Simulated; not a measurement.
**SrO with two functionals, 4 layers**

Consider SrO in the rock salt structure (space group Fm-3m, No. 225; a = 5.195 Å). Axes: x, y, z lie along the cube axes.

(Cell as relaxed with PBE.)

Levels (PAW): PBE (420 eV, spin-orbit coupling left out); r2SCAN (500 eV, without spin-orbit coupling).

Each level relaxes its own structure.

```csv
base,PBE,r2SCAN
volume per atom,17.53 Å³,17.17 Å³
lattice parameter a,5.195 Å,5.160 Å
band gap,3.33 eV,3.80 eV
```

Perturbation: a free-standing slab of 4 layers (8 atoms, 2 a layer) is cut normal to the z axis, with 15 Å of vacuum and the in-plane cell held at bulk.

```json
[
 {"quantity": "band gap", "PBE": "2.42 eV", "r2SCAN": "[?]"},
 {"quantity": "excess energy per area of both faces (slab less bulk energy over the cell's area: twice a surface energy)", "PBE": "1.01 J/m²", "r2SCAN": "[?]"},
 {"quantity": "valence-band top at Γ (three highest levels, from the VBM)", "PBE": "0.00, 0.00, -0.02 eV", "r2SCAN": "[?]"},
 {"quantity": "gap character", "PBE": "direct at Γ", "r2SCAN": "[?]"}
]
```

Problem. Given the PBE results, estimate those of r2SCAN.

Solution. 
- band gap, r2SCAN: 2.90 eV
- excess energy per area of both faces (slab less bulk energy over the cell's area: twice a surface energy), r2SCAN: 1.24 J/m²
- valence-band top at Γ (three highest levels, from the VBM), r2SCAN: 0.00, 0.00, -0.02 eV
- gap character, r2SCAN: direct at Γ

PBE's band gap lies 0.487 eV below r2SCAN's; PBE's excess energy per area of both faces lies 0.23 J/m² below r2SCAN's; the two agree on the valence-band top at Γ and gap character. Neither level is exact; r2SCAN is the comparison here, not a measurement.

The excess energy carries the mismatch between the slab's and the bulk's meshes. Whether these cells are dynamically stable was not tested. k-point labels follow each cell's own Brillouin zone.
